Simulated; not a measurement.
F on the (111) surface of silicon (2x2 Si adatom at T4; a constructed slab, bottom: 4 H on 4 bottom sites), one in a cell of 52 Å², energies for each. Energies are against ½ F2(g), without zero-point or thermal terms; each row is named by its start (#2, #3: further inequivalent places of a kind).

Computed with PBE (plane waves to 420 eV, PAW).

Model: 38-atom slab, 12.9 Å thick at the start with caps and adatoms under the adsorbate (thin: gaps and levels are the slab's own), 3x3x1 mesh, Fermi-Dirac 0.01 eV, dipole correction, 20 atoms held, the rest relaxed; each run with such symmetry as its start has; spin-polarised, no spin-orbit, no U, no dispersion correction.

A negative adsorption energy means that the adsorbate is more stable on the surface than in its reference. Starts that drift may end in the same place. Heights count from the host atoms within 0.3 Å of the top one. Moments of ungapped slabs depend on the mesh.

```json
[
 {"starting site": "top Si", "E_ads (eV)": "-4.34", "height (Å)": "1.62", "nearest host atom (Å)": "Si 1.62", "bonded to": "Si", "change of the vacuum step (eV)": "0.37", "lateral drift (Å)": "0.0", "moment (μB)": "1.0"},
 {"starting site": "top Si #2", "E_ads (eV)": "-4.42", "height (Å)": "0.26", "nearest host atom (Å)": "Si 1.64", "bonded to": "Si", "change of the vacuum step (eV)": "0.32", "lateral drift (Å)": "0.0", "moment (μB)": "1.0"},
 {"starting site": "over Si at depth 1.3 Å (the adsorbate broke or entered a bond of the host)", "E_ads (eV)": "-4.19", "height (Å)": "0.05", "nearest host atom (Å)": "Si 1.64", "bonded to": "Si", "change of the vacuum step (eV)": "0.22", "lateral drift (Å)": "0.1", "moment (μB)": "0.8"},
 {"starting site": "bridge Si-Si (span 4.5 Å)", "E_ads (eV)": "-4.34", "height (Å)": "1.62", "nearest host atom (Å)": "Si 1.62", "bonded to": "Si", "change of the vacuum step (eV)": "0.37", "lateral drift (Å)": "2.2", "moment (μB)": "1.0"}
]
```
